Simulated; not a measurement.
Input:

End structure of the (102) (indexed on the two-atom tetragonal cell) surface of TiAl in its 1x1 cell (cut with top plane Al, bottom plane Ti), outermost plane spacing 0.83 Å in the ideal cut:

```xyz
14
Lattice="2.8255 0.0000 0.0000 0.0000 6.9624 0.0000 0.0000 0.0000 27.0000" Properties=species:S:1:pos:R:3 pbc="T T T"
Ti     1.4127     2.3784     8.2986
Al     0.0000     4.6954     8.8451
Ti     1.4127     0.0746     9.8550
Al     0.0000     2.3892    10.6222
Ti     1.4127     4.7163    11.3790
Al     0.0000     0.0674    12.2811
Ti     1.4127     2.4160    13.0687
Al     0.0000     4.7626    13.8897
Ti     1.4127     0.1369    14.7898
Al     0.0000     2.4740    15.5315
Ti     1.4127     4.8270    16.3737
Al     0.0000     0.1495    17.3299
Ti     1.4127     2.4927    17.9460
Al     0.0000     4.6775    18.7898
```

Set-up: 14 atoms, Al7Ti7, 10.7 Å thick at the start; mesh 13x6x1; 0.1 eV smearing; dipole correction on; all atoms relaxed; symmetry of the start imposed; no spin, no spin-orbit, no U.

Problem. Give the surface energy (mean of two unlike faces) at the level the program with PBE.

Solution. 2.05 J/m²

Problem. Predict the work function of the top face from PBE.

Solution. 4.36 eV
